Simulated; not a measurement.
## Several settings converged on GeMo3 (Pm-3n, 8 atoms in the cell)

```
GeMo3
1.0
    4.95478     0.00000     0.00000
    0.00000     4.95478     0.00000
    0.00000     0.00000     4.95478
Ge Mo
2 6
Direct
  0.00000   0.00000   0.00000
  0.50000   0.50000   0.50000
  0.25000   0.00000   0.50000
  0.75000   0.00000   0.50000
  0.50000   0.75000   0.00000
  0.50000   0.25000   0.00000
  0.00000   0.50000   0.75000
  0.00000   0.50000   0.25000
```

Base method: LDA (PW92), default PAW files made with PBE (plane waves).

Base settings: basis.ecutwfc = 30.9 Ry; kpoints.mp_grid.grid = 7 7 7; hamiltonian.xc = lda; hamiltonian.pseudopotentials = {kind: paw} (the program's default PAW files); scf.occupations.method = fermi_dirac; scf.occupations.width = 0.0073 Ry.

Core times come from one kind of shared machine, to one figure; runs under 30 s give none.

**Zone-centre phonons against the cutoff**

In this ladder: phonons.method = dfpt.

The mesh stays at the base's, so the ladder's end is converged at best in this setting alone.

Frequencies are those of the unrelaxed cell, without the LO-TO term of polar crystals.

Only quantities that move along the ladder and can be compared are tabulated.

| basis.ecutwfc | highest zone-centre frequency (cm⁻¹) | lowest optical frequency (cm⁻¹) | core time / last (rough) |
|---|---|---|---|
| 15.4 Ry | 237.2 | 130.8 | 0.3 |
| 18.4 Ry | 239.9 | 124.8 | 0.4 |
| 21.7 Ry | 255.8 | 124.5 | 0.5 |
| 30.9 Ry | 255.2 | 125.6 | 0.8 |
| 37.1 Ry | 255.2 | 125.6 | 1 |

Coarsest basis.ecutwfc that holds the highest zone-centre frequency within 10 cm⁻¹ of the last step, with all finer ones: 21.7 Ry; the step before is off by 15 cm⁻¹.

Coarsest basis.ecutwfc that holds the lowest optical frequency within 2 cm⁻¹ of the last step, with all finer ones: 18.4 Ry, at about 0.4 of the last step's time; the step before is off by 5.2 cm⁻¹.

**Zone-centre phonons against the mesh**

In this ladder: phonons.method = dfpt.

Frequencies are those of the unrelaxed cell, without the LO-TO term of polar crystals.

Only quantities that move along the ladder and can be compared are tabulated.

| kpoints.mp_grid.grid | highest zone-centre frequency (cm⁻¹) | lowest optical frequency (cm⁻¹) | core time / last (rough) |
|---|---|---|---|
| 2 2 2 | 320.4 | -42.7 | 0.03 |
| 3 3 3 | 227.5 | 93.5 | 0.04 |
| 4 4 4 | 237.7 | 130.0 | 0.1 |
| 8 8 8 | 245.6 | 127.8 | 1 |

Coarsest kpoints.mp_grid.grid that holds the lowest optical frequency within 10 cm⁻¹ of the last step, with all finer ones: 4 4 4, at about 0.1 of the last step's time; the step before is off by 34 cm⁻¹.

Coarsest kpoints.mp_grid.grid that holds the highest zone-centre frequency within 10 cm⁻¹: not settled: the last two steps still differ by 7.9 cm⁻¹, over half the tolerance, so the ladder does not show it.

On the base run: the starting cell comes from a database of computed structures (which also holds hypothetical and non-ambient phases and stackings), without a prior relaxation at this level. Its lattice was rescaled by up to half a per cent. Spin polarisation is off. In the base run, with a pressure of about -11 GPa the cell is away from its equilibrium volume at this level.

Keys are those of the program.
